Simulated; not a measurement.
## Response to strain in GaP

Consider GaP in the zinc blende structure (space group F-43m, No. 216; a = 5.506 Å). Axes: x, y, z lie along the cube axes.

Strains are applied to the cell and any free atomic positions relax.

Method: DFT with PBE, PAW potentials and a 420 eV plane-wave cutoff, no spin-orbit coupling.

Notes on the quantities. pressure: mean of the normal stresses, compression positive; energy relative to the base: free energy F.

```tsv
variant	band gap	shortest interatomic distance	pressure	energy relative to the base	electron mass
base	1.58 eV	2.384 Å	0.01 GPa	0 meV/atom	0.10 mₑ (at Γ)
uniaxial strain ε_zz = −3.00 %	1.31 eV	2.361 Å	2.49 GPa	+7.5 meV/atom	0.96 mₑ along k, 0.23 mₑ across (off the special points)
uniaxial strain ε_zz = −2.50 %	1.37 eV	2.364 Å	2.05 GPa	+5.2 meV/atom	0.97 mₑ along k, 0.23 mₑ across (off the special points)
uniaxial strain ε_zz = −1.00 %	1.53 eV	2.376 Å	0.80 GPa	+0.8 meV/atom	1.0 mₑ along k, 0.23 mₑ across (off the special points)
uniaxial strain ε_zz = −0.50 %	1.58 eV	2.380 Å	0.40 GPa	+0.2 meV/atom	1.8 mₑ along k, 0.13 mₑ across (at L)
uniaxial strain ε_zz = +1.00 %	1.48 eV	2.392 Å	-0.74 GPa	+0.8 meV/atom	0.096 mₑ (at Γ)
uniaxial strain ε_zz = +1.50 %	1.43 eV	2.396 Å	-1.10 GPa	+1.8 meV/atom	0.094 mₑ (at Γ)
uniaxial strain ε_zz = +2.00 %	1.38 eV	2.400 Å	-1.45 GPa	+3.2 meV/atom	0.092 mₑ (at Γ)
uniaxial strain ε_zz = +2.50 %	1.33 eV	2.404 Å	-1.79 GPa	+5.0 meV/atom	0.089 mₑ (at Γ)
uniaxial strain ε_zz = +3.00 %	1.28 eV	2.408 Å	-2.13 GPa	+7.1 meV/atom	0.087 mₑ (at Γ)
```

Effective masses come from finite differences of ±0.01 Å⁻¹. Along k means along the line from Γ to the band edge. Stability against distortions was not tested. Labels are those of the standard path for the cell's own space group.
